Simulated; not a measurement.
# Several settings converged on the (001) slab of YCu5 (cut from a parent of space group no. 191; 12 atoms in the cell)

```yaml
crystal:
  lattice:
    - [4.98769, 0.00000, 0.00000]
    - [-2.49385, 4.31947, 0.00000]
    - [0.00000, 0.00000, 20.03210]
  atoms:
    - { symbol: Y, position: [0.00000, 0.00000, 0.44981] }
    - { symbol: Cu, position: [0.33333, 0.66667, 0.44981] }
    - { symbol: Cu, position: [0.66667, 0.33333, 0.44981] }
    - { symbol: Cu, position: [0.50000, 0.00000, 0.34944] }
    - { symbol: Cu, position: [0.50000, 0.50000, 0.34944] }
    - { symbol: Cu, position: [0.00000, 0.50000, 0.34944] }
    - { symbol: Y, position: [0.00000, 0.00000, 0.65056] }
    - { symbol: Cu, position: [0.33333, 0.66667, 0.65056] }
    - { symbol: Cu, position: [0.66667, 0.33333, 0.65056] }
    - { symbol: Cu, position: [0.50000, 0.00000, 0.55019] }
    - { symbol: Cu, position: [0.50000, 0.50000, 0.55019] }
    - { symbol: Cu, position: [0.00000, 0.50000, 0.55019] }
```

Base method: LDA (PW92), default PAW files made with PBE (plane waves).

Base settings: basis.ecutwfc = 420 eV; kpoints.mp_grid.grid = 5 5 1; hamiltonian.xc = lda; hamiltonian.pseudopotentials = {kind: paw} (the program's default PAW files); scf.occupations.method = fermi_dirac; scf.occupations.width = 0.1 eV.

The count of work is k-points × plane waves × bands × iterations; it is no time. Core times come from one kind of shared machine, to one figure; runs under 30 s give none.

**The vacuum**

The mesh stays at the base's, so the ladder's end is converged at best in this setting alone.

Only quantities that move along the ladder and can be compared are tabulated.

```tsv
vacuum between outermost atoms (Å)	free energy less the last step's (meV/atom)	largest difference of a force vector from the last step's (eV/Å)	count of work / last	core time / last (rough)
3.0	-191.00	0.798	0.23	–
4.0	-39.10	0.416	0.28	–
5.0	-0.36	0.136	0.30	–
6.0	3.05	0.050	0.33	–
7.0	1.39	0.026	0.36	–
8.0	0.32	0.015	0.39	–
10.0	-0.21	0.010	0.45	–
12.0	-0.21	0.007	0.50	–
14.0	-0.15	0.005	0.60	0.6
17.0	-0.10	0.003	0.69	0.7
20.0	-0.06	0.002	0.72	0.7
30.0	0.00	0.000	1.0	1
```

Smallest vacuum between outermost atoms (Å) that holds the free energy within 5 meV/atom of the last step, with all finer ones: 5.0, at 0.30 of the last step's count of work; the step before is off by 39 meV/atom.

**The k-point mesh**

Only quantities that move along the ladder and can be compared are tabulated.

| kpoints.mp_grid.grid | free energy less the last step's (meV/atom) | largest difference of a force vector from the last step's (eV/Å) | count of work / last | core time / last (rough) |
|---|---|---|---|---|
| 2 2 1 | 81.18 | 0.360 | 0.062 | – |
| 3 3 1 | 25.98 | 0.185 | 0.087 | – |
| 4 4 1 | 12.46 | 0.158 | 0.11 | – |
| 5 5 1 | 3.47 | 0.049 | 0.13 | 0.1 |
| 6 6 1 | 1.89 | 0.023 | 0.17 | 0.1 |
| 7 7 1 | 1.75 | 0.016 | 0.20 | 0.2 |
| 8 8 1 | 1.48 | 0.017 | 0.25 | 0.2 |
| 9 9 1 | 0.95 | 0.010 | 0.30 | 0.3 |
| 12 12 1 | 0.02 | 0.005 | 0.47 | 0.4 |
| 17 17 1 | 0.01 | 0.001 | 0.75 | 0.7 |
| 20 20 1 | 0.00 | 0.000 | 1.0 | 1 |

Coarsest kpoints.mp_grid.grid that holds the free energy within 5 meV/atom of the last step, with all finer ones: 5 5 1, at 0.13 of the last step's count of work and about 0.1 of the last step's time; the step before is off by 12 meV/atom.

Coarsest kpoints.mp_grid.grid that holds the forces within 0.005 eV/Å of the last step, with all finer ones: 17 17 1; the step before misses this only narrowly.

**The depth of the slab**

On a (001) slab of YCu5 (cut from a parent of space group no. 191; 6 atoms in the cell), and deeper slabs.

Surface energy = (E_slab − N e_bulk)/2A, with e_bulk from the bulk crystal on its finest mesh (243 k-points); errors per atom of slab and bulk, whose meshes differ, grow with N. The bulk cell stands at -6.2 GPa at this level, so the slab is strained in the plane.

The mesh stays at the base's, so the ladder's end is converged at best in this setting alone.

Only quantities that move along the ladder and can be compared are tabulated.

```tsv
atoms	unrelaxed surface energy (J/m²)	count of work / last	core time / last (rough)
6	1.793	0.050	–
12	1.828	0.16	0.08
18	1.835	0.29	0.2
24	1.853	0.45	0.3
30	1.869	0.64	0.5
36	1.885	1.0	1
```

Smallest size that holds the unrelaxed surface energy within 0.02 J/m²: not settled: the last two steps still differ by 0.016 J/m², over half the tolerance, so the ladder does not show it. The steady rise from 18 atoms on is the mark of a mismatch between the energies per atom of slab and bulk, as their differing meshes give, and shouldn't be read as a true effect of depth.

On the base run: the starting cell comes from a database of computed structures (which also holds hypothetical and non-ambient phases and stackings), without a prior relaxation at this level. The slab is cut from that crystal, and its faces are unrelaxed. Its lattice was rescaled by up to half a per cent. Spin polarisation is off. The two faces of this cut differ, and no dipole correction was used.

Keys are those of the program.
